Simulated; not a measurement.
Consider the reaction energy. Reaction: BaO (rock salt) + 1/2 O2 (gas) → BaO2 (I4/mmm). Negative: the products are lower in energy.

BaO2 (I4/mmm), 3 atoms in the cell, k-point mesh 10×10×10 on the run's own vectors.
```yaml
crystal:
  lattice:
    - [3.83522, 0.00000, 0.00000]
    - [0.00000, 3.83522, 0.00000]
    - [-1.91761, -1.91761, 3.46119]
  atoms:
    - { symbol: Ba, position: [0.00000, 0.00000, 0.00000] }
    - { symbol: O, position: [0.39227, 0.39227, 0.78453] }
    - { symbol: O, position: [0.60773, 0.60773, 0.21547] }
```

BaO (rock salt, Fm-3m), 2 atoms in the cell, k-point mesh 10×10×10 on the run's own vectors.
```xyz
2
Lattice="0.0000 2.7867 2.7867 2.7867 0.0000 2.7867 2.7867 2.7867 0.0000" Properties=species:S:1:pos:R:3 pbc="T T T"
Ba     0.0000     0.0000     0.0000
O      2.7867     2.7867     2.7867
```

An isolated O2 molecule (triplet) in a box of 11 × 11 × 13 Å.

Computed with an electronic-structure code (plane waves, PAW), the program's default PAW set, cutoff 420 eV. The structures are at rest with PBE; other levels are single points on them. HSE06 runs on coarser k-point meshes, mended by the PBE difference between the two meshes. Neutral cells; Fermi-Dirac smearing of at most 0.05 eV in the solids, energies taken to zero width. The lattices are those relaxed with PBE, so at other levels the solids can be strained, which adds to the spread. A dispersion term (D3(BJ), or D4 for r2SCAN) was computed beside these levels and is taken off wherever the name lacks it. Static lattices, no vibrational contributions. Spin-orbit coupling is left out.

Question: What value does HSE06 give?

Answer: -0.63 eV, for BaO (rock salt) + 1/2 O2 (gas) → BaO2 (I4/mmm).

Question: List the value at the remaining levels and say how far they part.

Answer: 
```json
[
 {"Level": "PBE+D3(BJ)", "value (eV)": "-0.69", "less HSE06": "-0.06"},
 {"Level": "HSE06+D3(BJ)", "value (eV)": "-0.69", "less HSE06": "-0.06"}
]
```

The levels shown span 0.06 eV, from PBE+D3(BJ) (-0.69) to HSE06 (-0.63).

The program is a first-principles code.
